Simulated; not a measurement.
# (GaSb)10/(HgSe)4 zinc blende (110) superlattice on GaSb (the substrate's cell is 0.3 % off cubic on its mesh, so the two in-plane strains differ)

A (110) superlattice of 10 layers of GaSb and 4 of HgSe (both in the zinc blende type), in-plane lattice that of GaSb; the cell holds Ga10Sb10Hg4Se4; the substrate's cell, relaxed on its own mesh, departs from cubic by 0.3 %.

All values below come from PBE (plane waves to 420 eV, PAW). Spin–orbit coupling is left out; with elements this heavy it can move edges by tenths of an eV. Its k-point mesh 7×5×1, Fermi–Dirac width 0.01 eV.

| Property | Result |
|---|---|
| period | 30.88 Å |
| in-plane lattice vector | 4.400 Å |
| strain of bulk HgSe held on this lattice, in plane and along the normal | -0.61 and -0.95 %, then +0.80 % |
| PBE gap of the superlattice over the mesh and listed points off it | under 0.05 eV |

```
CELL_PARAMETERS angstrom
      4.39963     0.00000     0.00000
      0.00000     6.20110     0.00000
      0.00000     0.00000    30.88386
ATOMIC_POSITIONS crystal
  Ga 0.00000 0.98805 0.99815
  Sb 0.50000 0.23329 0.00122
  Ga 0.50000 0.48189 0.07183
  Sb 0.00000 0.73160 0.06928
  Ga 0.00000 0.98198 0.14070
  Sb 0.50000 0.23259 0.14273
  Ga 0.50000 0.48246 0.21377
  Sb 0.00000 0.73303 0.21238
  Ga 0.00000 0.98215 0.28373
  Sb 0.50000 0.23256 0.28484
  Ga 0.50000 0.48215 0.35613
  Sb 0.00000 0.73256 0.35502
  Ga 0.00000 0.98246 0.42608
  Sb 0.50000 0.23303 0.42748
  Ga 0.50000 0.48198 0.49916
  Sb 0.00000 0.73259 0.49713
  Ga 0.00000 0.98189 0.56803
  Sb 0.50000 0.23160 0.57058
  Ga 0.50000 0.48805 0.64171
  Sb 0.00000 0.73329 0.63864
  Hg 0.00000 0.01774 0.70713
  Se 0.50000 0.28981 0.71130
  Hg 0.50000 0.55702 0.78283
  Se 0.00000 0.80582 0.78502
  Hg 0.00000 0.05702 0.85703
  Se 0.50000 0.30582 0.85483
  Hg 0.50000 0.51774 0.93273
  Se 0.00000 0.78981 0.92856
```
